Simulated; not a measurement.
A structure of InTe on CdI2 (CdI2 octahedral (1T); InTe a predicted or substrate-bound sheet, here free; layers strained to one cell) off equilibrium:

```
CELL_PARAMETERS angstrom
      4.24647     0.00000     0.00000
     -2.12323     3.67755     0.00000
      0.00000     0.00000    30.12000
ATOMIC_POSITIONS crystal
  I  0.66667 0.33333 0.29880
  Cd 0.00000 0.00000 0.35591
  I  0.33333 0.66667 0.41301
  Te 0.33333 0.66667 0.51594
  In 0.66667 0.33333 0.56175
  In 0.66667 0.33333 0.65538
  Te 0.33333 0.66667 0.70120
```

All values below come from PBE+D3(BJ) (plane waves to 420 eV, PAW). No spin–orbit coupling. Its k-point mesh 9×9×1, Fermi–Dirac width 0.01 eV. A dipole correction is on.

What forces act on the atoms (eV/Å, in the order given)?


```json
[
 {"atom": "I1", "Fx": "0.000", "Fy": "0.000", "Fz": "-0.117"},
 {"atom": "Cd2", "Fx": "0.000", "Fy": "0.000", "Fz": "-0.193"},
 {"atom": "I3", "Fx": "0.000", "Fy": "0.000", "Fz": "-1.434"},
 {"atom": "Te4", "Fx": "0.000", "Fy": "0.000", "Fz": "1.129"},
 {"atom": "In5", "Fx": "0.000", "Fy": "0.000", "Fz": "0.757"},
 {"atom": "In6", "Fx": "0.000", "Fy": "0.000", "Fz": "-0.503"},
 {"atom": "Te7", "Fx": "0.000", "Fy": "0.000", "Fz": "0.361"}
]
```
